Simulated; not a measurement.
## zincblende CdTe (F-43m): a fit under hydrostatic pressure (both signs)

Cell and atoms relaxed with PBEsol to each stress σ (compression positive); gaps by PBEsol with spin-orbit coupling, rigid bands (plane waves, PAW). Unloaded cell: a = 4.589 Å, b = 4.589 Å, c = 4.589 Å, α = 60.00°, β = 60.00°, γ = 60.00°.

```json
[
 {"σ (GPa)": "0", "ln(V/V₀) (%)": "0", "gap (eV)": "0.378"},
 {"σ (GPa)": "-2.00", "ln(V/V₀) (%)": "5.53", "gap (eV)": "0.223"},
 {"σ (GPa)": "5.00", "ln(V/V₀) (%)": "-9.60", "gap (eV)": "0.659"},
 {"σ (GPa)": "10.00", "ln(V/V₀) (%)": "-16.35", "gap (eV)": "0.858"}
]
```

### Question
Fit E_g = 0.378 eV + aσ + bσ² and ε = cσ + dσ² to the loaded rows by least squares.

### Answer
a = 0.0684 eV/GPa, b = -0.00207 eV/GPa²; c = -2.39 %/GPa, d = 0.0766 %/GPa².

### Question
One run was withheld, at σ = 2.00 GPa. Predict its gap and its ln(V/V₀), then set them beside the run.

### Answer
E_g = 0.378 + (0.0684)(2.00) + (-0.00207)(2.00)² = 0.507 eV and ε = (-2.39)(2.00) + (0.0766)(2.00)² = -4.47 %. The run gave 0.505 eV and -4.35 %, misses of 0.002 eV and 0.12 percentage points.

Gaps are resolved to about 0.01 eV; third decimals are kept for the arithmetic. Every relaxation keeps the zincblende phase (space group F-43m under this load), so a transition, a distortion that breaks the symmetry or fracture can't show.
